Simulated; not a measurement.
## A computed series for Pt: response to strain

The reference is Pt in the fcc (Cu type) structure (space group Fm-3m, No. 225; a = 3.972 Å; relaxed with 0.1 eV smearing). Axes: x, y, z lie along the cube axes.

Strains are applied to the cell and any free atomic positions relax; under biaxial strain the out-of-plane vector relaxes too.

Method: PBE (PAW; 420 eV plane waves; without spin-orbit coupling), earlier PAW set.

Notes on the quantities. energy relative to the base: free energy F; pressure: mean of the normal stresses, compression positive.

| case | energy relative to the base | ratio −ε⊥/ε∥ | pressure |
|---|---|---|---|
| base | 0 meV/atom | – | 0.0 GPa |
| biaxial strain −4.03 %, plane normal [001], relaxed out of plane | +45 meV/atom | 1.42 | 8.3 GPa |
| biaxial strain −2.33 %, plane normal [001], relaxed out of plane | +14 meV/atom | 1.40 | 4.2 GPa |
| biaxial strain −0.94 %, plane normal [110], relaxed out of plane | +2.4 meV/atom | 1.37 | 1.6 GPa |
| biaxial strain +1.15 %, plane normal [111], relaxed out of plane | +3.9 meV/atom | 1.12 | -2.2 GPa |
| uniaxial strain ε_yy = +0.45 % | +0.3 meV/atom | – | -1.1 GPa |

Stability against distortions was not tested. The final runs are not spin-polarised.
